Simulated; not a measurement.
Electronic density of states of amorphous zirconia (Zr₂₀O₄₀), density 5.67 g/cm³, on a 2×2×2 Γ-centred mesh with a Gaussian width of 0.1 eV; energies count from the Fermi level, whose place inside the gap is arbitrary. Cell and mesh are small, so fine structure isn't converged. All values below come from PBE, scalar-relativistic without spin-orbit coupling (plane waves to 420 eV, PAW). Sampling: a 2×2×2 Γ-centred mesh; Fermi-Dirac width 0.02 eV; no spin polarisation. At PBE the levels at the filled edge of the gap are localised (band-tail or defect states).

Preparation: random packing, a CHGNet melt and quench, and a DFT relaxation. O atoms were pushed apart under 1.9 Å during the dynamics, to hinder bonds among them. The hot cell started wider than the set density and was brought back towards it in steps. It is the lowest in DFT energy of 2 quenches. It is a model cell: composition and starting density were chosen by hand, and all elements were melted together. No dispersion term was used. Its density started from a set value of 5.69 and ended at 5.67 g/cm³. The quench (nominally 240 K/ps over its main leg) was far faster than any real one, so the model tends to hold more defects than a real film. A cell of this size samples the disorder only roughly. Volume and shape were free in the relaxation. On a 2×2×2 Γ-centred mesh force components of up to 0.12 eV/Å stay, since the relaxation ran on the zone centre alone.

(E - EF (eV), states/(eV atom)): (-12.00, 0.00); (-11.90, 0.00); (-11.80, 0.00); (-11.70, 0.00); (-11.60, 0.00); (-11.50, 0.00); (-11.40, 0.00); (-11.30, 0.00); (-11.20, 0.00); (-11.10, 0.00); (-11.00, 0.00); (-10.90, 0.00); (-10.80, 0.00); (-10.70, 0.00); (-10.60, 0.00); (-10.50, 0.00); (-10.40, 0.00); (-10.30, 0.00); (-10.20, 0.00); (-10.10, 0.00); (-10.00, 0.00); (-9.90, 0.00); (-9.80, 0.00); (-9.70, 0.00); (-9.60, 0.00); (-9.50, 0.00); (-9.40, 0.00); (-9.30, 0.00); (-9.20, 0.00); (-9.10, 0.00); (-9.00, 0.00); (-8.90, 0.00); (-8.80, 0.00); (-8.70, 0.00); (-8.60, 0.00); (-8.50, 0.00); (-8.40, 0.00); (-8.30, 0.00); (-8.20, 0.00); (-8.10, 0.00); (-8.00, 0.00); (-7.90, 0.00); (-7.80, 0.00); (-7.70, 0.00); (-7.60, 0.00); (-7.50, 0.00); (-7.40, 0.00); (-7.30, 0.00); (-7.20, 0.00); (-7.10, 0.00); (-7.00, 0.01); (-6.90, 0.05); (-6.80, 0.15); (-6.70, 0.27); (-6.60, 0.35); (-6.50, 0.49); (-6.40, 0.62); (-6.30, 0.74); (-6.20, 0.81); (-6.10, 0.81); (-6.00, 0.86); (-5.90, 0.89); (-5.80, 0.82); (-5.70, 0.80); (-5.60, 0.82); (-5.50, 0.84); (-5.40, 0.85); (-5.30, 0.81); (-5.20, 0.76); (-5.10, 0.75); (-5.00, 0.78); (-4.90, 0.88); (-4.80, 0.87); (-4.70, 0.78); (-4.60, 0.80); (-4.50, 0.88); (-4.40, 0.88); (-4.30, 0.85); (-4.20, 0.86); (-4.10, 0.83); (-4.00, 0.83); (-3.90, 0.85); (-3.80, 0.89); (-3.70, 0.88); (-3.60, 0.86); (-3.50, 0.83); (-3.40, 0.89); (-3.30, 1.01); (-3.20, 1.00); (-3.10, 0.95); (-3.00, 0.97); (-2.90, 0.96); (-2.80, 0.99); (-2.70, 1.03); (-2.60, 0.96); (-2.50, 0.89); (-2.40, 0.80); (-2.30, 0.77); (-2.20, 0.69); (-2.10, 0.64); (-2.00, 0.54); (-1.90, 0.38); (-1.80, 0.25); (-1.70, 0.17); (-1.60, 0.04); (-1.50, 0.00); (-1.40, 0.00); (-1.30, 0.00); (-1.20, 0.00); (-1.10, 0.00); (-1.00, 0.00); (-0.90, 0.00); (-0.80, 0.00); (-0.70, 0.00); (-0.60, 0.00); (-0.50, 0.00); (-0.40, 0.00); (-0.30, 0.00); (-0.20, 0.00); (-0.10, 0.00); (0.00, 0.00); (0.10, 0.00); (0.20, 0.00); (0.30, 0.00); (0.40, 0.00); (0.50, 0.00); (0.60, 0.00); (0.70, 0.00); (0.80, 0.00); (0.90, 0.00); (1.00, 0.00); (1.10, 0.00); (1.20, 0.00); (1.30, 0.00); (1.40, 0.00); (1.50, 0.00); (1.60, 0.04); (1.70, 0.16); (1.80, 0.29); (1.90, 0.38); (2.00, 0.47); (2.10, 0.49); (2.20, 0.52); (2.30, 0.54); (2.40, 0.57); (2.50, 0.62); (2.60, 0.66); (2.70, 0.68); (2.80, 0.68); (2.90, 0.75); (3.00, 0.74); (3.10, 0.75); (3.20, 0.84); (3.30, 0.81); (3.40, 0.73)

The level gap on this mesh is 3.39 eV; the broadening fills part of it in the curve.
